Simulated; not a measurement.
CoP3, pressure series

Consider CoP$_{3}$ (space group Im-3, No. 204; a = 7.6398 Å; non-magnetic).

Cell and atoms are relaxed at each pressure.

All numbers come from DFT with PBEsol, PAW potentials and a 420 eV plane-wave cutoff, scalar-relativistic without spin-orbit coupling.

Notes on the quantities. enthalpy: H = E + PV relative to the base's energy.

```tsv
variant	lattice parameter a	enthalpy
base	7.640 Å	–
pressure −2 GPa	7.671 Å	-0.18 eV/atom
pressure −1 GPa	7.655 Å	-0.09 eV/atom
pressure 0.3 GPa	7.635 Å	+0.03 eV/atom
pressure 0.7 GPa	[?]	+0.06 eV/atom
pressure 1.5 GPa	7.617 Å	+0.13 eV/atom
pressure 3 GPa	[?]	+0.26 eV/atom
pressure 5 GPa	7.568 Å	+0.43 eV/atom
pressure 7.5 GPa	7.536 Å	+0.64 eV/atom
pressure 10 GPa	7.505 Å	+0.85 eV/atom
```

Problem. Fill in the withheld entries from the trend.

Solution. 
- pressure 0.7 GPa, lattice parameter a: 7.629 Å
- pressure 3 GPa, lattice parameter a: 7.596 Å

The mesh was chosen for an insulator and is coarse for the gapless case. Load acts through the strain it causes; cell and atoms are relaxed under it. Stability against distortions was not tested. No other phases were tried under pressure. Starting moments died away, wholly or in part, for the base; another magnetic solution may exist. The final runs are not spin-polarised.
